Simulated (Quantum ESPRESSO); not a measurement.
# Worked example: self-consistent single point of SrMg₁₄Zn (Amm2, 16 atoms in the cell) in Quantum ESPRESSO

Level of theory: LDA (PZ), GBRV 1.5 ultrasoft (LDA) pseudopotentials (plane waves; Quantum ESPRESSO 7.5).

Input as run:

```fortran
&control
   calculation = 'scf',
   prefix = 'SrMg14Zn',
   outdir = './tmp/',
   pseudo_dir = './',
   tprnfor = .true.,
   tstress = .true.,
/
&system
   ibrav = 0,
   celldm(1) = 19.6311874094,
   nat = 16,
   ntyp = 3,
   ecutwfc = 50,
   ecutrho = 250,
   occupations = 'smearing',
   smearing = 'fermi-dirac',
   degauss = 0.0073499,
/
&electrons
   conv_thr = 1.0e-11,
/
ATOMIC_SPECIES
Sr    87.6200  sr_lda_v1.uspp.F.UPF
Mg    24.3050  mg_lda_v1.4.uspp.F.UPF
Zn    65.3800  zn_lda_v1.uspp.F.UPF
CELL_PARAMETERS alat
   1.0000000000     0.0000000000     0.0000000000
   0.0000000000     0.3063187830     0.5346074753
   0.0000000000    -0.3063187830     0.5346074753
ATOMIC_POSITIONS crystal
Sr    0.5000000000    0.6711100000    0.6711100000
Mg    0.0000000000    0.1683200000    0.1683200000
Mg    0.0000000000    0.6661000000    0.6661000000
Mg    0.5000000000    0.1623000000    0.6866200000
Mg    0.5000000000    0.6866200000    0.1623000000
Mg    0.0000000000    0.1702500000    0.6634700000
Mg    0.0000000000    0.6634700000    0.1702500000
Mg    0.2403100000    0.3246800000    0.8390200000
Mg    0.7596900000    0.8390200000    0.3246800000
Mg    0.7596900000    0.3246800000    0.8390200000
Mg    0.2403100000    0.8390200000    0.3246800000
Mg    0.2631500000    0.3301900000    0.3301900000
Mg    0.7368500000    0.3301900000    0.3301900000
Mg    0.2365600000    0.8374200000    0.8374200000
Mg    0.7634400000    0.8374200000    0.8374200000
Zn    0.5000000000    0.1492000000    0.1492000000
K_POINTS automatic
2 3 3  0 0 0
```

Output, abridged:

```
     Message from routine setup:
     using ibrav=0 with symmetry is DISCOURAGED, use correct ibrav instead
     G-vector sticks info
     --------------------
     sticks:   dense  smooth     PW     G-vecs:    dense   smooth      PW
     Sum        4727    3783   1055               165445   118265   17349

     bravais-lattice index     =            0
     lattice parameter (alat)  =      19.6312  a.u.
     unit-cell volume          =    2477.8691 (a.u.)^3
     number of atoms/cell      =           16
     number of atomic types    =            3
     number of electrons       =       170.00
     number of Kohn-Sham states=          102
     kinetic-energy cutoff     =      50.0000  Ry
     charge density cutoff     =     250.0000  Ry
     scf convergence threshold =      1.0E-11
     mixing beta               =       0.7000
     number of iterations used =            8  plain     mixing
     Exchange-correlation= SLA  PZ   NOGX NOGC
                           (   1   1   0   0   0   0   0)

     crystal axes: (cart. coord. in units of alat)
               a(1) = (   1.000000   0.000000   0.000000 )
               a(2) = (   0.000000   0.306319   0.534607 )
               a(3) = (   0.000000  -0.306319   0.534607 )

     reciprocal axes: (cart. coord. in units 2 pi/alat)
               b(1) = (  1.000000  0.000000 -0.000000 )
               b(2) = ( -0.000000  1.632286  0.935266 )
               b(3) = (  0.000000 -1.632286  0.935266 )

     ./sr_lda_v1.uspp.F.UPF
     Pseudo is Ultrasoft + core correction, Zval = 10.0
     Using radial grid of  883 points,  6 beta functions with:
     Q(r) pseudized with  6 coefficients,  rinner =    1.400   1.400   1.400
                                                       1.400   1.400

     ./mg_lda_v1.4.uspp.F.UPF
     Pseudo is Ultrasoft, Zval = 10.0
     Using radial grid of  821 points,  7 beta functions with:
   [... lines left out ...]
        14        Mg     tau(  14) = (   0.2365600   0.0000000   0.8953820  )
        15        Mg     tau(  15) = (   0.7634400   0.0000000   0.8953820  )
        16        Zn     tau(  16) = (   0.5000000   0.0000000   0.1595269  )

     number of k points=     8  Fermi-Dirac smearing, width (Ry)=  0.0073
                       cart. coord. in units 2pi/alat
        k(    1) = (   0.0000000   0.0000000   0.0000000), wk =   0.1111111
        k(    2) = (   0.0000000  -0.5440955   0.3117552), wk =   0.4444444
        k(    3) = (   0.0000000   0.0000000   0.6235104), wk =   0.2222222
        k(    4) = (   0.0000000   1.0881910  -0.0000000), wk =   0.2222222
        k(    5) = (  -0.5000000   0.0000000   0.0000000), wk =   0.1111111
        k(    6) = (  -0.5000000  -0.5440955   0.3117552), wk =   0.4444444
        k(    7) = (  -0.5000000   0.0000000   0.6235104), wk =   0.2222222
        k(    8) = (  -0.5000000   1.0881910  -0.0000000), wk =   0.2222222

     Dense  grid:   165445 G-vectors     FFT dimensions: ( 100,  64,  64)

     Smooth grid:   118265 G-vectors     FFT dimensions: (  90,  60,  60)

     Initial potential from superposition of free atoms

     starting charge     165.7700, renormalised to     170.0000

     negative rho (up, down):  6.623E-02 0.000E+00
     Self-consistent Calculation

     iteration #  1     ecut=    50.00 Ry     beta= 0.70
     Davidson diagonalization with overlap
     ethr =  1.00E-02,  avg # of iterations =  5.9

     negative rho (up, down):  6.458E-02 0.000E+00

     total energy              =   -2186.27874803 Ry
     estimated scf accuracy    <     114.15567243 Ry

     iteration #  2     ecut=    50.00 Ry     beta= 0.70
     Davidson diagonalization with overlap
     ethr =  1.00E-02,  avg # of iterations =  8.0

     negative rho (up, down):  6.471E-02 0.000E+00

     total energy              =   -2168.57844005 Ry
     estimated scf accuracy    <    1008.16674066 Ry

     iteration #  3     ecut=    50.00 Ry     beta= 0.70
     Davidson diagonalization with overlap
     ethr =  1.00E-02,  avg # of iterations =  7.5

     negative rho (up, down):  6.476E-02 0.000E+00

     total energy              =   -2284.24787263 Ry
     estimated scf accuracy    <      55.16465566 Ry

   [... 17 blocks of this kind left out ...]

     iteration # 21     ecut=    50.00 Ry     beta= 0.70
     Davidson diagonalization with overlap
     ethr =  1.00E-13,  avg # of iterations =  2.0

     negative rho (up, down):  6.605E-02 0.000E+00

     total energy              =   -2282.26415173 Ry
     estimated scf accuracy    <          1.0E-11 Ry

     iteration # 22     ecut=    50.00 Ry     beta= 0.70
     Davidson diagonalization with overlap
     ethr =  1.00E-13,  avg # of iterations =  1.4

     negative rho (up, down):  6.605E-02 0.000E+00
     End of self-consistent calculation

          k = 0.0000 0.0000 0.0000 ( 14759 PWs)   bands (ev):

  -119.3585 -73.9753 -73.9746 -73.9645 -69.5592 -69.5592 -69.4592 -69.3981
   -69.3970 -69.3933 -69.3933 -69.3921 -69.3920 -69.3891 -69.3295 -69.3295
   -69.3008 -69.2994 -36.9938 -36.9938 -36.9932 -36.9931 -36.9896 -36.9896
   -36.9039 -36.8930 -36.8928 -36.8470 -36.8445 -36.8398 -36.8387 -36.8386
   -36.8375 -36.8349 -36.8312 -36.8293 -36.8287 -36.8282 -36.8279 -36.8263
   -36.8261 -36.8244 -36.8242 -36.8192 -36.8187 -36.8184 -36.8171 -36.8159
   -36.7703 -36.7698 -36.7637 -36.7635 -36.7621 -36.7619 -36.7540 -36.7477
   -36.7379 -36.7300 -36.7286 -36.7226 -29.2233 -11.4296 -11.4233 -11.3628
    -1.1698  -1.1647  -1.1471  -1.1371  -1.1244  -1.0241   0.3017   0.4582
     3.0896   3.6694   3.6812   3.9405   3.9731   3.9821   4.3378   4.3523
     4.7527   4.7757   4.8171   4.8176   5.0490   5.0788   5.1012   5.2499
     5.6188   5.6823   5.7489   6.8148   7.9115   8.1048   8.5184   8.6668
     8.7679   8.9082   9.0316   9.0623   9.4027   9.4878

          k = 0.0000-0.5441 0.3118 ( 14781 PWs)   bands (ev):

  -119.3585 -73.9753 -73.9746 -73.9645 -69.5592 -69.5592 -69.4592 -69.3979
   -69.3972 -69.3931 -69.3931 -69.3923 -69.3923 -69.3891 -69.3295 -69.3295
   -69.3006 -69.2996 -36.9937 -36.9936 -36.9929 -36.9928 -36.9896 -36.9896
   -36.9038 -36.8923 -36.8916 -36.8432 -36.8431 -36.8403 -36.8380 -36.8375
   -36.8362 -36.8323 -36.8301 -36.8300 -36.8291 -36.8285 -36.8283 -36.8268
   -36.8258 -36.8256 -36.8249 -36.8207 -36.8207 -36.8205 -36.8187 -36.8178
   -36.7703 -36.7698 -36.7642 -36.7640 -36.7625 -36.7623 -36.7525 -36.7485
   -36.7359 -36.7297 -36.7288 -36.7256 -29.2231 -11.4322 -11.4231 -11.3695
    -1.1603  -1.1464  -1.1388  -1.1338  -1.1260  -0.4697   0.7653   0.9705
     1.2855   2.3899   2.5499   2.7826   3.0136   3.8990   4.0167   4.1633
     4.3094   4.8812   5.0590   5.7617   5.8830   6.2480   6.4554   6.5990
     6.8012   7.2021   7.2913   7.3995   7.5364   8.1208   8.1267   8.2756
     8.6740   8.7283   9.0788   9.6364   9.7433   9.8954

   [... 6 blocks of this kind left out ...]

   [... lines left out ...]
     the Fermi energy is     5.8880 ev
!    total energy              =   -2282.26415173 Ry
   [... lines left out ...]
     atom    5 type  2   force =     0.00000000   -0.00134251    0.00205478
     atom    6 type  2   force =     0.00000000    0.00179099   -0.00146420
     atom    7 type  2   force =     0.00000000   -0.00179099   -0.00146420
     atom    8 type  2   force =     0.00295215    0.00330455    0.00144577
     atom    9 type  2   force =    -0.00295215   -0.00330455    0.00144577
     atom   10 type  2   force =    -0.00295215    0.00330455    0.00144577
     atom   11 type  2   force =     0.00295215   -0.00330455    0.00144577
     atom   12 type  2   force =     0.00338559    0.00000000   -0.00136422
     atom   13 type  2   force =    -0.00338559   -0.00000000   -0.00136422
     atom   14 type  2   force =     0.00087020    0.00000000   -0.00346526
     atom   15 type  2   force =    -0.00087020    0.00000000   -0.00346526
     atom   16 type  3   force =     0.00000000    0.00000000    0.00018241

     Total force =     0.013007     Total SCF correction =     0.000004

     negative rho (up, down):  6.605E-02 0.000E+00
          total   stress  (Ry/bohr**3)                   (kbar)     P=       -7.49
  -0.00007888   0.00000000   0.00000000          -11.60        0.00        0.00
   0.00000000  -0.00006471   0.00000000            0.00       -9.52        0.00
   0.00000000   0.00000000  -0.00000919            0.00        0.00       -1.35

   JOB DONE.
```

The run converged in 22 iterations.

The starting cell comes from a database of computed structures (which also holds hypothetical and non-ambient phases and stackings), without a prior relaxation at this level. Its lattice was rescaled by a random factor within 2.5 % of one.

Cost on one core of a shared machine: roughly 10 min.
